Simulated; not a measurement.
Stackings of GaAs, each relaxed in full; most need not occur in nature. Hexagonality is the share of layers with hexagonal neighbours. Left out are stackings that lost their coordination; one stacking stands for each hexagonality.

Values marked by level come from PBE (plane waves to 420 eV, PAW); HSE06 (plane waves to 420 eV, PAW). Geometries and values that name no level are of the first. No spin–orbit coupling; PBE gaps are too small against experiment. HSE06 ran on meshes of its own (6×6×6, 6×6×2, 6×6×3); its edges and gaps are taken over the mesh and over extra points off it, mostly where PBE has its edges.

| polytype (h, c layers) | hexagonality (%) | energy over the cubic stacking (meV/atom) |
|---|---|---|
| 3C (c) | 0 | 0.0 |
| 8H (hccchccc) | 25.00 | 2.8 |
| 18R (hccchc) | 33.30 | 3.8 |
| 15R (hcchc) | 40.00 | 4.6 |
| 12R (hcch) | 50.00 | withheld |
| 7H (hcchhch) | 57.10 | 6.7 |
| 18R (hcchhh) | 66.70 | 7.9 |
| 8H (hchhhchh) | 75.00 | 8.8 |
| 15R (hchhh) | 80.00 | 9.5 |
| 2H (hh) | 100.0 | 12.0 |

Problem. Fit y = a + b x to the rows shown by least squares, with x the second column and y the third, and predict the withheld row.

Solution. The fit gives a = -0.15 and b = 0.120, with a root-mean-square miss of 0.08 on the rows shown. At x = 50.00 it predicts -0.15 + 0.120 × 50.00, slightly above the 5.8 that the run gives.
